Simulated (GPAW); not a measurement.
**Short convergence ladders for Sr (Fm-3m, 1 atom in the cell)**

```xyz
1
Lattice="0.0000 3.0309 3.0309 3.0309 0.0000 3.0309 3.0309 3.0309 0.0000" Properties=species:S:1:pos:R:3 pbc="T T T"
Sr     0.0000     0.0000     0.0000
```

Base method: PBE, LCAO dzp, GPAW PAW datasets PBE (gpaw-data 1.0.1) (GPAW).

Base settings: mode = lcao; h = 0.2 Å; basis = dzp; xc = PBE; kpts = 3 3 3; mesh shift (steps) = 0 0 0; occupations.name = fermi-dirac; occupations.width = 0.1 eV; convergence.density = 1e-05 e/electron; symmetry.symmorphic = false.

**The real-space grid spacing h**

The second cell is the first with its lattice scaled by 0.98.

The mesh stays at the base's, so the ladder's end is converged at best in this setting alone.

Only quantities that move along the ladder and can be compared are tabulated.

| h | free energy less the last step's (meV/atom) | energy of the compressed cell less the first (meV/atom) |
|---|---|---|
| 0.258 Å | 195.00 | 0.81 |
| 0.2 Å | 38.05 | 14.90 |
| 0.163 Å | 10.14 | 18.37 |
| 0.141 Å | 2.40 | 18.92 |
| 0.129 Å | 0.00 | 19.32 |

Coarsest h that holds the energy of the compressed cell less the first within 2 meV/atom of the last step, with all finer ones: 0.163 Å; the step before is off by 4.4 meV/atom.

Coarsest h that holds the free energy within 5 meV/atom of the last step, with all finer ones: 0.141 Å; the step before is off by 10 meV/atom.

**The setting basis**

Moved along: basis.

The second cell is the first with its lattice scaled by 0.98.

The mesh stays at the base's, so the ladder's end is converged at best in this setting alone.

The sets are ordered by size and need not be nested.

Only quantities that move along the ladder and can be compared are tabulated.

| basis (functions) | free energy less the last step's (meV/atom) | energy of the compressed cell less the first (meV/atom) |
|---|---|---|
| sz(dzp) (13) | 66.91 | 13.72 |
| szp(dzp) (16) | 35.74 | 13.24 |
| dz(dzp) (26) | 1.06 | 15.28 |
| dzp (29) | 0.00 | 14.90 |

Coarsest basis (functions) that holds the free energy within 5 meV/atom of the last step, with all finer ones: dz(dzp) (26); the step before is off by 36 meV/atom.

Coarsest basis (functions) that holds the energy of the compressed cell less the first within 1 meV/atom of the last step, with all finer ones: dz(dzp) (26); the step before is off by 1.7 meV/atom.

On the base run: the starting cell has typed, rounded lattice constants, without a prior relaxation at this level. Its lattice was rescaled by up to half a per cent. Values carry the incompleteness of an atom-centred basis. Without a gap this mesh is coarse (it stands for a supercell whose shortest vector is 13 Å).

Left out of this page: 12 runs of the series outside the window shown, repeating another row's setting, or not comparable.
